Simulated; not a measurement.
# A O vacancy (middle of the slab) in a 2x1 cell of the 1x1 (101) surface of tetragonal ZrO2 (a metastable polymorph) (cut with top plane O)

Host crystal: tetragonal ZrO2, with a band gap (PBE, scalar-relativistic without spin-orbit coupling).

Level of theory: r2SCAN, at the PBE geometry and the start's symmetry (plane waves to 500 eV, PAW).

Model: 35-atom slab, 7.6 Å thick at the start (thin: gaps and levels are the slab's own), 3x3x1 mesh, Fermi-Dirac 0.01 eV, dipole correction, single point; on the structure that PBE left under its start's symmetry; spin-polarised from one start with parallel moments (other orders not tried), no spin-orbit, no U. The starting moment vanished. The program's check for a lower electronic state was not made.

| Item | Result |
|---|---|
| formation energy against ½ O2(g) at the same level | 5.99 eV |
| change of the step from the bottom to the top vacuum level, against the clean slab | 0.007 eV |
| magnetic moment of the cell | 0.00 μB |
